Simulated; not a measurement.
Starting structure for H on the 1x1 (01-12) surface of corundum (cut with top plane 2 O), one in a 1x1 cell, started at the site 'top O'.

Host crystal: corundum, with a band gap (PBE, scalar-relativistic without spin-orbit coupling).

```xyz
31
Lattice="4.8088 0.0000 0.0000 0.0000 5.1816 0.0000 0.0000 0.0000 28.5000" Properties=species:S:1:pos:R:3 pbc="T T T"
O      3.1796     4.4207     9.7027
O      4.0335     1.8299     9.7027
Al     2.5476     0.9250    10.1170
Al    -0.1432     3.5158    10.1170
O      1.4614     2.4171    10.6262
O      0.9430     5.0079    10.6262
Al     2.3856     3.8731    11.4045
Al     0.0188     1.2823    11.4045
O      3.1467     0.5378    11.8614
O      4.0664     3.1286    11.8614
O      0.7477     1.3733    13.1516
O      1.6567     3.9641    13.1516
Al    -0.0028     3.1858    13.5471
Al     2.4071     0.5950    13.5471
O      3.8713     4.6425    14.2500
O      3.3419     2.0517    14.2500
Al    -0.0028     0.9175    14.9529
Al     2.4071     3.5083    14.9529
O      0.7477     2.7300    15.3484
O      1.6567     0.1392    15.3484
O      3.1467     3.5655    16.6386
O      4.0664     0.9747    16.6386
Al     2.3856     0.2302    17.0955
Al     0.0188     2.8210    17.0955
O      1.4614     1.6862    17.8738
O      0.9430     4.2770    17.8738
Al     2.5476     3.1783    18.3830
Al    -0.1432     0.5875    18.3830
O      3.1796     4.8642    18.7973
O      4.0335     2.2734    18.7973
H      3.1796     4.8642    19.7773
```

Calculation: PBE (plane waves to 420 eV, PAW).

Slab: 31 atoms, 9.1 Å thick at the start under the adsorbate (thin: gaps and levels are the slab's own); k 4x4x1, smearing 0.01 eV, dipole-corrected; 14 atoms held, the rest relaxed; no symmetry held; spin-polarised, no spin-orbit, no U, no dispersion correction. Held atoms (counted from 1): 1, 2, 3, 4, 5, 6, 7, 8, 9, 10, 11, 12, 13, 14.

Task: Which atoms move most when this structure relaxes, how far, and what energy is gained?

Result: the energy falls by 1.09 eV. The run ends with a moment of 1.0 μB a cell. At the end it is bonded to O. In PBE it is, or lies within 0.03 eV of, the lowest of the starts that converged. Moves over a fifth of the largest (Å, atoms counted from 1):

```
atom     Δx    Δy     Δz
----  -----  ----  -----
H31   -0.62  0.46  -0.20
Al28   0.20  0.06   0.33
```

Path of the relaxation:

```tsv
step	E − E_final (eV)	largest force component (eV/Å)
1	1.086	2.908
3	0.284	1.909
4	0.151	0.860
6	0.059	0.544
7	0.058	0.527
9	0.010	0.196
11	0.001	0.069
13	0.000	0.015
```
